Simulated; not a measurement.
Consider MgSe in the rock salt structure (space group Fm-3m, No. 225; a = 5.5080 Å). Axes: x, y, z lie along the cube axes.

Method: PBE, PAW, 420 eV (no spin-orbit coupling).

Strains are applied to the cell and any free atomic positions relax.

One change was made to it. Results:

```json
[
 {"quantity": "energy relative to the base (free energy F)", "base": "0 meV/atom", "after": "+3.2 meV/atom"},
 {"quantity": "valence-band top at Γ (three highest levels, from the VBM)", "base": "0.00, 0.00, 0.00 eV", "after": "0.00, -0.17, -0.32 eV"},
 {"quantity": "band gap", "base": "1.77 eV", "after": "1.58 eV"}
]
```

Which of these changes matches the shifts?
A. tensor shear ε_xy = +1.71 %
B. tensor shear ε_xy = +0.57 %
C. tensor shear ε_xy = +0.86 %
D. tensor shear ε_xy = +1.14 %

A, tensor shear ε_xy = +1.71 %. For comparison, the band gap in the other runs: tensor shear ε_xy = +0.86 % gives 1.68 eV; tensor shear ε_xy = +0.57 % gives 1.72 eV; tensor shear ε_xy = +1.14 % gives 1.65 eV.

Whether these cells are dynamically stable was not tested.
